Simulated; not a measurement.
## A computed series for TaN: alloy series

Base system: TaN in the rock salt structure (space group Fm-3m, No. 225).

```yaml
crystal:
  lattice:
    - [0.00000, 2.19795, 2.19795]
    - [2.19795, 0.00000, 2.19795]
    - [2.19795, 2.19795, 0.00000]
  atoms:
    - { symbol: N, position: [0.00000, 0.00000, 0.00000] }
    - { symbol: Ta, position: [0.50000, 0.50000, 0.50000] }
```

The other end (x = 1) is VN in the rock salt structure (space group Fm-3m, No. 225; ferromagnetic): 8.65 Å³/atom, gap zero.

V replaces a fraction x of Ta; each row is one arrangement (x, atoms in the cell, starting space group or random), fully relaxed.

Calculations: r2SCAN (plane waves to 500 eV, PAW, spin-orbit coupling left out), earlier PAW set.

Notes on the quantities. mixing energy: to 0.01 eV only: unlike meshes or grids.

```json
[
 {"variant": "base", "largest site moment": "0.00 μB", "mixing energy": "–", "volume per atom": "10.62 Å³"},
 {"variant": "x(V) = 0.25, 8 atoms, C2/m", "largest site moment": "1.67 μB", "mixing energy": "-0.08 eV/atom", "volume per atom": "10.40 Å³"},
 {"variant": "x(V) = 0.25, 8 atoms, P4/mmm", "largest site moment": "1.67 μB", "mixing energy": "?", "volume per atom": "?"},
 {"variant": "x(V) = 0.333, 6 atoms, I4/mmm", "largest site moment": "1.58 μB", "mixing energy": "-0.09 eV/atom", "volume per atom": "10.28 Å³"}
]
```

Some entries are withheld; estimate them.


- x(V) = 0.25, 8 atoms, P4/mmm, mixing energy: -0.07 eV/atom
- x(V) = 0.25, 8 atoms, P4/mmm, volume per atom: 10.35 Å³

The magnetic state is the one reached from the starting moments; the real material's order can differ, and small cells can't hold many antiferromagnetic ones. These are small ordered cells, not random alloys; other orderings at the same x differ. No phonon test of stability was made. Starting moments died away, wholly or in part, for Ta → V; another magnetic solution may exist. Spin-polarised in the final run: Ta3VN4, VN and Ta2VN3; the other runs are not. This is not the structure that TaN has at room temperature and ambient pressure.

The program is a quantum-chemistry and plane-wave code.
